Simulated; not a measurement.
Band offset of GaP/GaAs (11-20) on GaAs by the potential line-up, from a (11-20) superlattice of 4 layers of GaP and 4 of GaAs (both in the wurtzite type), in-plane lattice that of GaAs; the cell holds Ga16P8As8 (GaP and GaAs held in this type, which need not be the stable form). Offsets are the edge of GaAs less that of GaP.

Levels used, each named beside its values: PBE (plane waves to 420 eV, PAW); r2SCAN (plane waves to 500 eV, PAW); HSE06 (plane waves to 420 eV, PAW). Geometries and values that name no level are of the first. Spin–orbit coupling is left out; PBE gaps are too small against experiment. Its k-point mesh 5×5×2, Fermi–Dirac width 0.01 eV. HSE06 ran on meshes of its own (3×3×5); its edges and gaps are taken over the mesh and over extra points off it, mostly where PBE has its edges.

| quantity (eV) | GaP | GaAs |
|---|---|---|
| valence edge over the bulk's mean potential (HSE06) | 2.695 | 1.297 |
| conduction edge over the same (HSE06) | 4.238 | 2.305 |

In the superlattice the mean electrostatic potential energy in GaAs lies +1.636 eV against that in GaP (PBE).

Q: Work out the offsets.

A: Valence: 1.297 − (2.695) + (+1.636) = +0.238 eV. Conduction: 2.305 − (4.238) + (+1.636) = -0.297 eV.
